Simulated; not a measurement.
Start from ZrO$_{2}$ (space group P4_2/nmc, No. 137; a = 3.584 Å, c = 5.179 Å). Axes: x, y, z lie along a, b, c of the conventional cell.

Structures relaxed with PBEsol (PAW, no spin-orbit coupling), earlier PAW set.

Base:

Simulated powder pattern, Mo Kα, λ = 0.71073 Å (kinematic, ideal powder, no thermal factors, no anomalous dispersion; the 10 strongest lines at most, above 2 %, up to 2θ = 40°):

```tsv
2θ (°)	I/Imax (%)	hkl
13.85	100	(101)
15.78	8.9	(002)
16.12	14	(110)
22.63	42	(112)
22.87	22	(200)
26.42	17	(103)
26.84	32	(211)
27.91	8.5	(202)
32.57	7.0	(220)
35.22	14	(213)
```

The change: tensor shear ε_xz = −0.76 % (engineering shear γ = -0.0152); the atoms relax in the strained cell.

After the change:

Simulated powder pattern, Mo Kα, λ = 0.71073 Å (kinematic, ideal powder, no thermal factors, no anomalous dispersion; the 10 strongest lines at most, above 2 %, up to 2θ = 40°):

| 2θ (°) | d (Å) | I/Imax (%) | hkl |
|---|---|---|---|
| 13.75 | 2.968 | 51 | (1 0 -1) |
| 13.85 | 2.947 | 100 | (011) |
| 13.95 | 2.926 | 49 | (101) |
| 15.78 | 2.589 | 18 | (002) |
| 16.12 | 2.534 | 28 | (110) |
| 22.51 | 1.821 | 43 | (1 1 -2) |
| 22.75 | 1.802 | 42 | (112) |
| 22.87 | 1.792 | 45 | (020) |
| 26.42 | 1.555 | 17 | (013) |
| 26.73 | 1.537 | 16 | (2 1 -1) |

The indices refer to the base's conventional cell; one index is shown for lines that coincide. The space group is now P2_1/m (No. 11).

No phonon test of stability was made. This is not the structure that ZrO2 has at room temperature and ambient pressure.
